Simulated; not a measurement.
The starting structures come from a database of crystals and need not be the phases stable at ambient conditions.

By PBEsol, the system below comes out a metal.

The ballistic (Sharvin) conductance counts the channels at the Fermi level: G/A = (e²/h) × channels of both spins per area.

Here is the system:

```xyz
10
Lattice="4.0102 0.0000 0.0000 0.0000 5.3310 0.0000 0.0000 0.0000 5.3310" Properties=species:S:1:pos:R:3 pbc="T T T"
Cr     0.3116     3.7766     1.1111
Cr     3.6986     4.2199     3.7766
Cr     0.3116     1.5544     4.2199
Cr     3.6986     1.1111     1.5544
Cr     2.0051     2.6655     2.6655
Cr     2.0051     0.0000     0.0000
Ge     2.2235     2.6655     0.0000
Ge     1.7867     0.0000     2.6655
N      0.0000     0.0000     0.0000
N      0.0000     2.6655     2.6655
```

Space group of this cell: P-42_1m. The cell is taken as given; by PBEsol its mean pressure is -12.8 GPa.

The current flows along the normal of the first two printed cell vectors, the (100) plane of the conventional cell. The run is non-magnetic (no spin polarisation, so both spins carry the same channels), though a chromium compound may order magnetically, and has no spin-orbit coupling; the value is a mean over 0.1 eV about the Fermi level.

Problem. State the ballistic conductance per area according to the program with PBEsol.

Solution. 0.89 × 10¹⁵ S/m² for both spins.
